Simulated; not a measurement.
# A computed series for ZrN: thickness series

The reference is ZrN in the rock salt structure (space group Fm-3m, No. 225).

```
ZrN
1.0
    0.00000     2.29309     2.29309
    2.29309     0.00000     2.29309
    2.29309     2.29309     0.00000
N Zr
1 1
Cartesian
  0.00000   0.00000   0.00000
  2.29309   2.29309   2.29309
```

Cartesian axes are those of the cell as printed.

Free-standing slabs normal to the z axis with 15 Å of vacuum; in-plane cell held at bulk.

The values are results of r2SCAN/PAW, spin-orbit coupling left out, not measurements.

Candidates:
(a) 3 layers
(b) 7 layers
(c) 1 layer
(d) 5 layers
(e) 2 layers

Base values:

The shortest interatomic distance is 229.3 pm.

Problem. Order them by shortest interatomic distance, lowest first.

Solution. (a) 3 layers (215.7 pm), (b) 7 layers (216.2 pm), (d) 5 layers (217.9 pm), (e) 2 layers (223.1 pm), (c) 1 layer (229.3 pm)

Relaxations can't break the symmetry they start with, and stability was not tested.
